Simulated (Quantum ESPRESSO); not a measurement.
Checking a run of Quantum ESPRESSO on BaCu2S2 (I4/mmm, 5 atoms in the cell). The aim is a self-consistent single point with DFT, PBEsol, plane waves, PSlibrary PAW (PBE) pseudopotentials.

This input was run:

```fortran
&control
   calculation = 'scf'
   prefix = 'run'
   outdir = './out'
   pseudo_dir = './'
   tprnfor = .true.
   tstress = .true.
/
&system
   ibrav = 0
   nat = 5
   ntyp = 3
   ecutwfc = 25
   ecutrho = 150
   occupations = 'fixed'
   nbnd = 26
   input_dft = 'pbesol'
/
&electrons
   conv_thr = 1.0e-11
/
ATOMIC_SPECIES
Ba   137.3270  Ba.pbe-spn-kjpaw_psl.1.0.0.UPF
Cu    63.5460  Cu.pbe-dn-kjpaw_psl.1.0.0.UPF
S     32.0600  S.pbe-n-kjpaw_psl.1.0.0.UPF
ATOMIC_POSITIONS crystal
Ba    0.0000000000    0.0000000000    0.0000000000
Cu    0.7500000000    0.2500000000    0.5000000000
Cu    0.2500000000    0.7500000000    0.5000000000
S     0.6410100000    0.6410100000    0.0000000000
S     0.3589900000    0.3589900000    0.0000000000
K_POINTS automatic
7 7 7  0 0 0
CELL_PARAMETERS angstrom
  -1.9359430000     1.9359430000     6.2763470000
   1.9359430000    -1.9359430000     6.2763470000
   1.9359430000     1.9359430000    -6.2763470000
```

Output, abridged:

```
     file Ba.pbe-spn-kjpaw_psl.1.0.0.UPF: wavefunction(s)  5S 6S renormalized
     file Cu.pbe-dn-kjpaw_psl.1.0.0.UPF: wavefunction(s)  4S 3D renormalized
     file S.pbe-n-kjpaw_psl.1.0.0.UPF: wavefunction(s)  3S 3P renormalized

     Message from routine setup:
   [... lines left out ...]
     S                 6.00    32.06000     S ( 1.00)

     16 Sym. Ops., with inversion, found

   Cartesian axes

     site n.     atom                  positions (alat units)
         1        Ba     tau(   1) = (   0.0000000   0.0000000   0.0000000  )
         2        Cu     tau(   2) = (   0.0000000   0.2827225   0.4582947  )
         3        Cu     tau(   3) = (   0.2827225   0.0000000   0.4582947  )
         4        S      tau(   4) = (   0.0000000   0.0000000   1.1750858  )
         5        S      tau(   5) = (   0.0000000   0.0000000   0.6580928  )

     number of k points=    40
                       cart. coord. in units 2pi/alat
        k(    1) = (   0.0000000   0.0000000   0.0000000), wk =   0.0058309
        k(    2) = (   0.2526455   0.2526455   0.0000000), wk =   0.0233236
        k(    3) = (   0.5052910   0.5052910   0.0000000), wk =   0.0233236
   [... 37 lines left out ...]

     Dense  grid:    19683 G-vectors     FFT dimensions: (  54,  54,  54)

     Smooth grid:    10713 G-vectors     FFT dimensions: (  45,  45,  45)

     Initial potential from superposition of free atoms

     starting charge      43.9829, renormalised to      44.0000
     Self-consistent Calculation

     iteration #  1     ecut=    25.00 Ry     beta= 0.70

     Threshold (ethr) on eigenvalues was too large:
     Diagonalizing with lowered threshold

     total energy              =    -980.61433048 Ry
     estimated scf accuracy    <       0.36406597 Ry

     iteration #  2     ecut=    25.00 Ry     beta= 0.70

     total energy              =    -980.65128091 Ry
     estimated scf accuracy    <       1.48167886 Ry

     iteration #  3     ecut=    25.00 Ry     beta= 0.70

     total energy              =    -980.83983384 Ry
     estimated scf accuracy    <       0.02684853 Ry

   [... 9 blocks of this kind left out ...]

     iteration # 13     ecut=    25.00 Ry     beta= 0.70

     total energy              =    -980.85081905 Ry
     estimated scf accuracy    <          4.3E-11 Ry

     iteration # 14     ecut=    25.00 Ry     beta= 0.70
     End of self-consistent calculation

     highest occupied, lowest unoccupied level (ev):    10.1583   10.6031

!    total energy              =    -980.85081905 Ry
     estimated scf accuracy    <          7.6E-13 Ry

     convergence has been achieved in  14 iterations

     Forces acting on atoms (cartesian axes, Ry/au):

     atom    1 type  1   force =     0.00000000    0.00000000    0.00000000
     atom    2 type  2   force =    -0.00000000   -0.00000000    0.00000000
     atom    3 type  2   force =     0.00000000    0.00000000    0.00000000
     atom    4 type  3   force =    -0.00000000   -0.00000000   -0.00704184
     atom    5 type  3   force =     0.00000000    0.00000000    0.00704184

     Total force =     0.009959     Total SCF correction =     0.000001

          total   stress  (Ry/bohr**3)                   (kbar)     P=     -353.38
  -0.00239049   0.00000000  -0.00000000         -351.65        0.00       -0.00
  -0.00000000  -0.00239049  -0.00000000           -0.00     -351.65       -0.00
  -0.00000000  -0.00000000  -0.00242561           -0.00       -0.00     -356.82

   JOB DONE.
```

Task: Can these results be used? Check the input.

Result: The run is not sound. The fault is an energy in the wrong unit. A bare number is read in the key's own unit, and eV, Ry (13.6 eV) and Ha (27.2 eV) lie far apart, so the setting ends up far from the one that was meant. To fix it, convert the value to the unit that the key expects. The run converged in 14 iterations without an error; against the sound input the free energy rises by 636 meV/atom, the pressure goes from -1.98 to -35.34 GPa, the largest force goes from 0.105 to 0.181 eV/Å and the gap on the mesh goes from 0.335 to 0.445 eV.

An input that runs soundly differs in these lines (not the only fix; some lines may just follow from the change or write a value another way):
```diff
-   ecutwfc = 25
-   ecutrho = 150
+   ecutwfc = 50
+   ecutrho = 300
```

With that input, the run converged in 14 iterations: free energy E − TS -13348.3329 eV; top of the valence band (on the code's own zero) 10.29 eV; gap on the k-point mesh 0.33 eV; pressure -1.98 GPa; largest force (vector length) 0.105 eV/Å (DFT, PBEsol, plane waves, PSlibrary PAW (PBE) pseudopotentials).

On the sound input: the starting cell comes from a database of computed structures (which also holds hypothetical and non-ambient phases and stackings), without a prior relaxation at this level. Its lattice was rescaled by a random factor within 2.5 % of one.
